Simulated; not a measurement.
CdTe under load (space group R3m), r2SCAN with spin-orbit coupling, rigid bands. Condition of this run: biaxial stress in (111) of 1.5 GPa (compression positive) (the target of the relaxation). Band gap 0.98 eV, N_c = 7.73e17 cm⁻³ and N_v = 5.57e18 cm⁻³ at 300 K, conductivity masses of 0.103 mₑ (electrons) and 0.339 mₑ (holes), both averaged over directions (under this stress the holes are much heavier along [111] than in the (111) plane). Take k_BT = 0.02585 eV.

Question: What thermal injection velocity √(2k_BT/πm) limits a ballistic channel?

Answer: 1.68e7 cm/s for electrons and 9.24e6 cm/s for holes, a ratio of √(m_h/m_e) = 1.81, for dilute carriers.

Question: Find the intrinsic carrier density and the intrinsic Fermi level.

Answer: n_i = √(N_c N_v) exp(−E_g/2k_BT) = 2.07e18 × exp(−18.95) = 1.2e10 cm⁻³. The level lies (k_BT/2) ln(N_v/N_c) = 26 meV from mid-gap (positive towards the conduction band). Each 0.1 eV added to the gap lowers n_i by a factor of 6.9.

Question: A film of it is 5 nm thick. Estimate the confinement energies in an infinite well.

Answer: ħ²π²/(2m t²) = 0.376 eV·nm²/(m/mₑ × t²) gives 146 meV for electrons and 44.4 meV for holes, so the gap would widen to about 1.17 eV. Finite barriers and nonparabolic bands lower this, and with several valleys or bands the heaviest mass along the normal sets the lowest level, not this average.

Rigid bands with the computed gap; masses take one relaxation time for all states. Geometry: cell and atoms relaxed with PBEsol.
